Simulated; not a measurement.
An input (PBE (plane waves to 420 eV, PAW, spin-orbit coupling left out)):

Input:
```yaml
crystal:
  lattice:
    - [4.6170160009, 0, 0]
    - [0, 4.6170160009, 0]
    - [0, 0, 4.7432423318]
  atoms:
    - { symbol: V, position: [0.25, 0, 0.5] }
    - { symbol: V, position: [0.75, 0, 0.5] }
    - { symbol: V, position: [0, 0.5, 0.25] }
    - { symbol: V, position: [0, 0.5, 0.75] }
    - { symbol: V, position: [0.5, 0.25, 0] }
    - { symbol: V, position: [0.5, 0.75, 0] }
    - { symbol: Si, position: [0, 0, 0] }
    - { symbol: Si, position: [0.5, 0.5, 0.5] }
basis: { ecutwfc: 420, ecutrho_ratio: 4, xc_grid: 2, fft_grid_basis: typed }
kpoints: { mp_grid: { grid: [10, 10, 10] } }
hamiltonian:
  xc: pbe
  dispersion: none
  pseudopotentials: { kind: paw }
scf: { occupations: { method: fermi_dirac, width: 0.05 } }
relax: { f_tol: 0.005, max_steps: 50, cell: { stress_tol: 0.01, fix: [a, b, gamma] } }
output: { forces: true, stress: true }
checkpoint: { write: state.ck, write_every: 1000 }
```

Task: Which symmetry and how many k-points will the program report, and about how many plane waves at Γ?

Result: Space group P42/mmc (ITA 131) with 16 operations, k-points 126 of 1000, and 1975 plane waves at Γ.

Task: And the final pressure?

Result: 3.29 GPa (compression positive).

The cells carry an imposed strain or load. No phonon test of stability was made. The final runs are not spin-polarised. The cell was made from V$_{3}$Si in the A15 (Cr3Si type) structure (space group Pm-3n, No. 223) by this change: biaxial strain −1.79 %, plane normal [001], relaxed out of plane.
